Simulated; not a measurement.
MgS: biaxial strain +0.42 %, plane normal [111], relaxed out of plane

The reference is MgS in the rock salt structure (space group Fm-3m, No. 225; a = 5.182 Å). Axes: x, y, z lie along the cube axes.

It is then changed as follows: tensile biaxial strain of 0.42 % in the plane normal to [111], as in epitaxy on a mismatched substrate; the out-of-plane cell vector and the atoms relax.

Method: PBEsol/PAW, no spin-orbit coupling. Settings: 11×11×11 k-points, 0.05 eV Fermi–Dirac smearing.

| quantity | base | changed | shift |
|---|---|---|---|
| volume per atom | 17.39 Å³ | 17.50 Å³ | +0.105 Å³ |
| space group | Fm-3m (No. 225) | R-3m (No. 166) | – |
| shortest interatomic distance | 4.896 bohr | 4.906 bohr | +0.010 bohr |
| energy relative to the base (free energy F) | 0 meV/atom | +0.3 meV/atom | +0.3 meV/atom |
| pressure (mean of the normal stresses, compression positive) | 0.0 kbar | -4.6 kbar | -4.6 kbar |
| band gap | 2.73 eV | 2.67 eV | -0.053 eV |
| gap character | – | indirect, Γ → F | – |
| smallest direct gap | 3.69 eV | 3.60 eV | -0.09 eV |
| hole mass | – | 0.19 mₑ along the plane normal, 2.2 mₑ in the plane (at Γ) | – |
| valence-band top at Γ (three highest levels, from the VBM) | 0.00, 0.00, 0.00 eV | 0.00, -0.06, -0.06 eV | – |
| valley order (the lowest conduction-band minima on the path, energy above the VBM, named in the base's zone) | X along ⟨100⟩ 2.73 eV; Γ 3.69 eV | X along ⟨100⟩ (all three still equivalent) 2.67 eV; Γ 3.60 eV | – |
| out-of-plane strain | – | -0.24 % | – |
| mean in-plane stress (compression positive) | – | -0.7 GPa | – |

Final structure (turned so that z lies along the plane normal):

```
MgS
1.0
    3.67962     0.00000     0.00000
    1.83981     3.18664     0.00000
    1.83981    -1.06221     2.98476
Mg S
1 1
Direct
  0.00000   0.00000   0.00000
  0.00000   0.50000   0.50000
```

Masses are band curvatures over ±0.01 Å⁻¹ around the edge. No phonon test of stability was made. Labels are those of the standard path for the cell's own space group.
